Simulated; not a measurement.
Consider WS2 (space group P6_3/mmc, No. 194; a = 3.154 Å, c = 12.141 Å; layered, stacked along the Cartesian z axis). Axes: x lies along a and z along c of the hexagonal cell.

Level of theory: plane-wave PAW DFT at the PBE-D3(BJ) level (unnamed code 420 eV), scalar-relativistic without spin-orbit coupling.

For the base:

The valence-band top at Γ is 0.00, -1.30, -1.42 eV and the smallest direct gap is 1.83 eV. The pressure is 0.0 kbar.

One thing is altered: a pure shear with ε_xz = ε_zx = 0.0200; the atoms relax in the strained cell.

What happens to the valence-band top at Γ?

The valence-band top at Γ (three highest levels, from the VBM) becomes 0.00, -1.31, -1.42 eV (base: 0.00, -1.30, -1.42 eV).

Predict the new largest internal atomic displacement.

The largest internal atomic displacement amounts to 0.065 Å.

Estimate the effect on the smallest direct gap.

The smallest direct gap stays 1.83 eV.

How does this affect the pressure?

The pressure (mean of the normal stresses, compression positive) goes from zero to 1.3 kbar.

Spin-orbit coupling, missing from the scalar runs, can matter with W. Stability against distortions was not tested.
